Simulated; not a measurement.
## Response to strain in WSe2

The parent structure is WSe2 in the 2H-MoS2 type structure (space group P6_3/mmc, No. 194; layered, stacked along the Cartesian z axis).

```
WSe2
1.0
    3.27899     0.00000     0.00000
   -1.63949     2.83969     0.00000
    0.00000     0.00000    12.78582
W Se
2 4
Direct
  0.33333   0.66667   0.25000
  0.66667   0.33333   0.75000
  0.33333   0.66667   0.61827
  0.66667   0.33333   0.11827
  0.66667   0.33333   0.38173
  0.33333   0.66667   0.88173
```

Cartesian axes are those of the cell as printed.

Strains are applied to the cell and any free atomic positions relax; under biaxial strain the out-of-plane vector relaxes too; under stress the whole cell relaxes.

The values are results of PBE-D3(BJ), no spin-orbit coupling, earlier PAW set, not measurements.

| case | band gap | hole mass | smallest direct gap | shortest interatomic distance |
|---|---|---|---|---|
| base | 0.87 eV | 1.3 mₑ along c, 0.70 mₑ across (at Γ) | 1.57 eV | 2.534 Å |
| biaxial strain +2.46 %, plane normal [001], relaxed out of plane | 0.86 eV | 1.9 mₑ out of plane, 0.55 mₑ in plane (at Γ) | 1.28 eV | 2.550 Å |
| uniaxial strain ε_xx = −1.62 % | 0.88 eV | 0.84 mₑ along x, 0.68 mₑ along y, 1.2 mₑ along z (at Γ) | 1.67 eV | 2.526 Å |
| uniaxial stress, 1 GPa compression along x | 0.89 eV | 0.75 mₑ along x, 0.70 mₑ along y, 1.3 mₑ along z (at Γ) | 1.59 eV | 2.531 Å |

Spin-orbit coupling, missing from the scalar runs, can matter with W. Effective masses come from finite differences of ±0.01 Å⁻¹. Stability under load was not tested beyond the relaxation.
